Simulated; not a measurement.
Results of HSE06 (PAW) for SiTe (model structure, started from the SnO type, P4/nmm, No. 129, 4 atoms in the cell).

The input as run:

Input:
```yaml
crystal:
  lattice:
    - [5.0266040309, 0.0, 0.0]
    - [0.0, 5.0266040309, 0.0]
    - [0.0, 0.0, 4.0115752285]
  atoms:
    - { symbol: Si, position: [0.0, 0.5, 0.3403352715] }
    - { symbol: Si, position: [0.5, 0.0, 0.6596647285] }
    - { symbol: Te, position: [0.5, 0.5, 0.0] }
    - { symbol: Te, position: [0.0, 0.0, 0.0] }
basis:
  ecutwfc: 460
  ecutrho_ratio: 4
  xc_grid: 2
kpoints:
  mp_grid: { grid: [6, 6, 6] }
hamiltonian:
  xc: hse06
  dispersion: none
  pseudopotentials: { kind: paw }
scf:
  occupations: { method: fermi_dirac, width: 0.05 }
  convergence: { dr2_threshold: 0.0000000004 }
output:
  forces: true
  stress: true
  eigenvalues: true
```

The run printed, among other lines:

```
WARN output.stress: scf.exx.energy_threshold = 1e-6 eV is looser than the 4e-8 eV advised for a stress under a hybrid functional (1e-8 eV for each atom of the …
Crystal: 4 atoms, lattice volume = 101.359 Å³
Basis set: ecut = 460 eV, 2271 PW (Γ), exchange–correlation on 72×72×60 points (8 copies of the dense FFT grid, shifted against one another)
Bands: 24, of which v1, the nominal top of the filled ones, is band 20 counted from 1 (19 counted from 0)
Symmetry: 16 space group operations
Space group: P4/nmm (ITA 129), of the structure as read, at distance tolerance 4.7e-5 Å
k-points: 40 of 216
SCF iter   1: F=—  HF=-15229.512931 eV  |F-HF|=—  |Δ(HF+E_count)|=         —  Δρ=2.38e-3  dr2=9.55e-3
SCF iter   2: F=—  HF=-15229.512745 eV  |F-HF|=—  |Δ(HF+E_count)|=   1.86e-4  Δρ=1.30e-3  dr2=2.23e-3
  ...
SCF 1 converged in 9 iterations: F = -15229.513056 eV  dr2 = 4.48e-11
Crystal: 4 atoms, lattice volume = 101.359 Å³
Initial density: handed on by an earlier stage of this run
Crystal: 4 atoms, lattice volume = 101.359 Å³
Crystal: 4 atoms, lattice volume = 101.359 Å³
SCF iter   1: F=—  HF=-15238.925330 eV  |F-HF|=—  |Δ(HF+E_count)|=         —  Δρ=4.20e-7  dr2=1.29e-10
SCF iter   2: F=-15238.925330 eV  HF=-15238.925330 eV  |F-HF|=0.00e0  |Δ(HF+E_count)|=  8.73e-11  Δρ=1.71e-7  dr2=2.93e-11
SCF 4 converged in 2 iterations: F = -15238.925330 eV  dr2 = 2.93e-11
Free energy (F): -15238.925330 eV
Internal energy: -15238.914741 eV  (E = F + TS)
E sigma→0 (E₀):  -15238.920035 eV
Fermi energy:    8.711598 eV
--- Forces (eV/Å), atoms counted from 1 ---
  atom   1  Si     0.00000000     0.00000000    -0.48766497
  atom   2  Si    -0.00000000     0.00000000     0.48766497
  atom   3  Te     0.00000000     0.00000000     0.00000000
  atom   4  Te    -0.00000000     0.00000000    -0.00000000
--- Stress (GPa, compression-positive) ---
       -1.703218       0.000000      -0.000000
        0.000000      -1.703218      -0.000000
       -0.000000      -0.000000      -0.001394
  P = ⅓ Tr σ = -1.1359 GPa (-11.359 kbar)
```

The PAW data were made under PBE.

Note: the run warned that the count of filled bands differs between k points. Note: PBE has no gap here, and HSE06 opens none on this mesh either (the bands overlap by 1.31 eV). Note: the relaxation could raise the start's symmetry but not lower it, so the cell can be a saddle point. Note: cell and atoms aren't relaxed at this level (largest force component 0.49 eV/Å, pressure -1.1 GPa).

A model structure was made by putting elements into a prototype or built by hand; it is no filed structure, need not be a known phase, and can be a saddle point held by its symmetry.

The program is a quantum-chemistry and plane-wave code.
